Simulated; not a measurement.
## A computed series for AlAs: response to strain

Consider AlAs in the zinc blende structure (space group F-43m, No. 216).

```yaml
crystal:
  lattice:
    - [0.00000, 2.83713, 2.83713]
    - [2.83713, 0.00000, 2.83713]
    - [2.83713, 2.83713, 0.00000]
  atoms:
    - { symbol: As, position: [0.75000, 0.75000, 0.75000] }
    - { symbol: Al, position: [0.00000, 0.00000, 0.00000] }
```

Cartesian axes are those of the cell as printed.

Strains are applied to the cell and any free atomic positions relax; under stress the whole cell relaxes.

Levels (PAW, earlier PAW set): PBEsol (420 eV, no SOC); r2SCAN (500 eV, spin-orbit coupling left out); HSE06 (420 eV, spin-orbit coupling left out); PBEsol+SOC (420 eV, spin-orbit coupling included); HSE06+SOC (420 eV, noncollinear with spin-orbit coupling).

Band gaps by level, all at the geometries relaxed with PBEsol:

```json
[
 {"case": "base", "PBEsol": "1.34 eV", "r2SCAN": "1.81 eV", "HSE06": "2.09 eV", "PBEsol+SOC": "1.25 eV", "HSE06+SOC": "1.99 eV"},
 {"case": "uniaxial strain ε_xx = −2.15 %", "PBEsol": "1.17 eV", "r2SCAN": "1.63 eV", "HSE06": "1.91 eV", "PBEsol+SOC": "1.10 eV", "HSE06+SOC": "1.83 eV"},
 {"case": "uniaxial stress, 2 GPa compression along x", "PBEsol": "1.08 eV", "r2SCAN": "1.53 eV", "HSE06": "1.81 eV", "PBEsol+SOC": "1.02 eV", "HSE06+SOC": "1.75 eV"},
 {"case": "uniaxial stress, 0.5 GPa compression along z", "PBEsol": "1.28 eV", "r2SCAN": "1.74 eV", "HSE06": "2.02 eV", "PBEsol+SOC": "1.20 eV", "HSE06+SOC": "1.93 eV"},
 {"case": "strain tensor (xx, yy, zz, yz, xz, xy) = (−0.01, +1.53, −0.81, +0.09, −1.30, +1.26) %", "PBEsol": "1.10 eV", "r2SCAN": "1.55 eV", "HSE06": "1.83 eV", "PBEsol+SOC": "1.05 eV", "HSE06+SOC": "1.78 eV"},
 {"case": "tensor shear ε_yz = +2.10 %", "PBEsol": "1.07 eV", "r2SCAN": "1.51 eV", "HSE06": "1.80 eV", "PBEsol+SOC": "1.02 eV", "HSE06+SOC": "1.74 eV"}
]
```

Single points use the geometry relaxed with PBEsol. HSE06 was sampled on its mesh, a few special points and the semilocal edge points, so its gap is an upper bound. Differences between runs with and without spin-orbit coupling are approximate. Beyond what the load breaks, stability against distortions was not tested.
